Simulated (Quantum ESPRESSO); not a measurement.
# A self-consistent single point of BN (R3m, 2 atoms in the cell) with Quantum ESPRESSO

Method: LDA (PZ), PSlibrary ultrasoft (LDA) pseudopotentials (plane waves; Quantum ESPRESSO 7.5).

Input:

```fortran
&CONTROL
  calculation = 'scf',
  prefix = 'run',
  outdir = './tmp',
  pseudo_dir = './',
  tprnfor = .true.,
  tstress = .true.,
/
&SYSTEM
  ibrav = 0,
  nat = 2,
  ntyp = 2,
  ecutwfc = 50,
  ecutrho = 350,
  occupations = 'fixed',
  nbnd = 6,
/
&ELECTRONS
  conv_thr = 1e-8,
  mixing_beta = 0.7,
/
ATOMIC_SPECIES
B     10.8100  B.pz-n-rrkjus_psl.1.0.0.UPF
N     14.0070  N.pz-n-rrkjus_psl.1.0.0.UPF
ATOMIC_POSITIONS {bohr}
B     0.0000000000    0.0000000000   19.0581011547
N     0.0000000000    0.0000000000    6.3439244096
K_POINTS {automatic}
12 12 12  0 0 0
CELL_PARAMETERS {angstrom}
   1.2473667056     0.7201675033     3.3628140000
  -1.2473667056     0.7201675033     3.3628140000
   0.0000000000    -1.4403350066     3.3628140000
```

Output, abridged:

```
     file B.pz-n-rrkjus_psl.1.0.0.UPF: wavefunction(s)  2S renormalized
     Message from routine setup:
     using ibrav=0 with symmetry is DISCOURAGED, use correct ibrav instead
     G-vector sticks info
     --------------------
     sticks:   dense  smooth     PW     G-vecs:    dense   smooth      PW
     Sum         853     491    175                13495     5885    1253

     bravais-lattice index     =            0
     lattice parameter (alat)  =       6.9132  a.u.
     unit-cell volume          =     122.3146 (a.u.)^3
     number of atoms/cell      =            2
     number of atomic types    =            2
     number of electrons       =         8.00
     number of Kohn-Sham states=            6
     kinetic-energy cutoff     =      50.0000  Ry
     charge density cutoff     =     350.0000  Ry
     scf convergence threshold =      1.0E-08
     mixing beta               =       0.7000
     number of iterations used =            8  plain     mixing
     Exchange-correlation= LDA
                           (   1   1   0   0   0   0   0)

     crystal axes: (cart. coord. in units of alat)
               a(1) = (   0.340970   0.196859   0.919231 )
               a(2) = (  -0.340970   0.196859   0.919231 )
               a(3) = (   0.000000  -0.393718   0.919231 )

     reciprocal axes: (cart. coord. in units 2 pi/alat)
               b(1) = (  1.466405  0.846629  0.362622 )
               b(2) = ( -1.466405  0.846629  0.362622 )
               b(3) = (  0.000000 -1.693259  0.362622 )

     ./B.pz-n-rrkjus_psl.1.0.0.UPF
     Pseudo is Ultrasoft + core correction, Zval =  3.0
     Using radial grid of 1059 points,  4 beta functions with:
     Q(r) pseudized with 0 coefficients

     ./N.pz-n-rrkjus_psl.1.0.0.UPF
     Pseudo is Ultrasoft + core correction, Zval =  5.0
     Using radial grid of 1085 points,  4 beta functions with:
     Q(r) pseudized with 0 coefficients

     atomic species   valence    mass     pseudopotential
     B                 3.00    10.81000     B ( 1.00)
     N                 5.00    14.00700     N ( 1.00)

      6 Sym. Ops. (no inversion) found

   Cartesian axes

     site n.     atom                  positions (alat units)
         1        B      tau(   1) = (   0.0000000   0.0000000   2.7567836  )
         2        N      tau(   2) = (   0.0000000   0.0000000   0.9176584  )

     number of k points=   189

     Number of k-points >= 100: set verbosity='high' to print them.

     Dense  grid:    13495 G-vectors     FFT dimensions: (  45,  45,  45)

     Smooth grid:     5885 G-vectors     FFT dimensions: (  32,  32,  32)

     Initial potential from superposition of free atoms

     starting charge       7.9998, renormalised to       8.0000

     Self-consistent Calculation

     iteration #  1     ecut=    50.00 Ry     beta= 0.70
     Davidson diagonalization with overlap
     ethr =  1.00E-02,  avg # of iterations =  2.6

     negative rho (up, down):  6.286E-05 0.000E+00

     total energy              =     -26.82900817 Ry
     estimated scf accuracy    <       0.40810577 Ry

     iteration #  2     ecut=    50.00 Ry     beta= 0.70
     Davidson diagonalization with overlap
     ethr =  5.10E-03,  avg # of iterations =  2.0

     negative rho (up, down):  9.206E-05 0.000E+00

     total energy              =     -26.92549010 Ry
     estimated scf accuracy    <       0.19906670 Ry

     iteration #  3     ecut=    50.00 Ry     beta= 0.70
     Davidson diagonalization with overlap
     ethr =  2.49E-03,  avg # of iterations =  2.0

     negative rho (up, down):  7.362E-04 0.000E+00

     total energy              =     -26.96494466 Ry
     estimated scf accuracy    <       0.00183512 Ry

   [... 3 blocks of this kind left out ...]

     iteration #  7     ecut=    50.00 Ry     beta= 0.70
     Davidson diagonalization with overlap
     ethr =  2.09E-09,  avg # of iterations =  2.6

     negative rho (up, down):  1.040E-03 0.000E+00

     total energy              =     -26.96535147 Ry
     estimated scf accuracy    <       0.00000004 Ry

     iteration #  8     ecut=    50.00 Ry     beta= 0.70
     Davidson diagonalization with overlap
     ethr =  4.69E-10,  avg # of iterations =  1.6

     negative rho (up, down):  1.040E-03 0.000E+00

     End of self-consistent calculation

     Number of k-points >= 100: set verbosity='high' to print the bands.

     highest occupied, lowest unoccupied level (ev):     4.3763    8.5339

!    total energy              =     -26.96535148 Ry
     estimated scf accuracy    <          1.9E-09 Ry

     The total energy is the sum of the following terms:
     one-electron contribution =      -8.51726684 Ry
     hartree contribution      =       8.41129188 Ry
     xc contribution           =      -8.78438222 Ry
     ewald contribution        =     -18.07499429 Ry

     convergence has been achieved in   8 iterations

     negative rho (up, down):  1.040E-03 0.000E+00

     Forces acting on atoms (cartesian axes, Ry/au):

     atom    1 type  1   force =     0.00000000    0.00000000    0.00000493
     atom    2 type  2   force =     0.00000000    0.00000000   -0.00000493

     Total force =     0.000007     Total SCF correction =     0.000005
     SCF correction compared to forces is large: reduce conv_thr to get better values

     negative rho (up, down):  1.040E-03 0.000E+00
          total   stress  (Ry/bohr**3)                   (kbar)     P=       19.91
   0.00023667   0.00000000   0.00000000           34.82        0.00        0.00
  -0.00000000   0.00023667   0.00000000           -0.00       34.82        0.00
   0.00000000  -0.00000000  -0.00006737            0.00       -0.00       -9.91

   JOB DONE.
```

The run converged in 8 iterations.

The starting cell comes from a database of computed structures (which also holds hypothetical and non-ambient phases and stackings), without a prior relaxation at this level. Its lattice was rescaled by up to half a per cent.
